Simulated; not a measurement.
## Point defect Sc on the Al site (Sc_Al) in Al3Sc (Pm-3m)

These are PBE, PAW (plane waves to 420 eV) values and carry that method's errors. Cell and caveats: 32-site cell; 5×5×5 Γ-centred k-points; start: the Al site; finite-size errors of tenths of an eV; the relaxation kept the symmetry of the starting site.

Neighbours after relaxation, in Å: of the Sc atom: Al 2.91, Al 2.91, Al 2.91, Al 2.91, Al 2.91, Al 2.91, Al 2.91, Al 2.91 (the shell may go on).

Formation energies E_f are those of the neutral cell. Chemical conditions: Al-rich (Δμ(Al) = 0.00 eV, Δμ(Sc) = -1.81 eV; only phases computed here count, gases as isolated molecules at 0 K); Sc-rich (Δμ(Al) = -0.36 eV, Δμ(Sc) = -0.72 eV, bounded by ScAl2 (Fd-3m); only phases computed here count, gases as isolated molecules at 0 K). Reference phases: Al: fcc Al, Sc: hcp Sc.

```json
[
 {"charge": "0", "moment (μB)": "not spin-polarised", "point group": "D4h", "largest move off a lattice site (Å)": "0.08", "E_f, Al-rich (eV)": "2.46", "E_f, Sc-rich (eV)": "1.00"}
]
```

Point groups are those of the whole cell at tolerances of 0.03 and 0.1 Å ("near" where only the looser one holds); none is given for unsettled states.

All states together cost around 7 core-minutes (rough).
